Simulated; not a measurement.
We consider antifluorite Rb2S, described by r²SCAN (plane waves, PAW).

Numerical settings: plane-wave cutoff 560 eV, 8×8×8 k mesh, Fermi–Dirac smearing 0.01 eV, scalar-relativistic PAW data made under PBE.

Pressure at four volumes; x = ln(V/39.095 Å³). One pressure is withheld.

| V (Å³/atom) | x | P (GPa) |
|---|---|---|
| 36.749 | -0.0619 | 1.244 |
| 39.095 | 0.0000 | 0.000 |
| 40.659 | 0.0392 | -0.629 |
| 41.441 | 0.0583 | ? |

**Question.** Pass a parabola P(x) through the three rows shown, estimate the bulk modulus and its pressure derivative near zero pressure, and predict the withheld pressure.

**Answer.** Slopes between the rows: (0.000 − (1.244))/(0.0000 − (-0.0619)) = -20.10 and (-0.629 − (0.000))/(0.0392 − (0.0000)) = -16.05 GPa. Their difference over the span 0.1011 is c = 4.05/0.1011 = 40.1 GPa, so P(x) = 1.244 + (-20.10)(x − (-0.0619)) + 40.1 (x − (-0.0619))(x − (0.0000)). At the middle row B = −dP/dx = −[-20.10 + 40.1 × 0.0619] = 17.6 GPa, and B′ = dB/dP = 2c/B = 4.6. At x = 0.0583 the parabola gives -0.891 GPa; the run gives -0.896 GPa. The Birch–Murnaghan fit to the energies at all volumes has B0 = 17.5 GPa and B′ = 4.5.
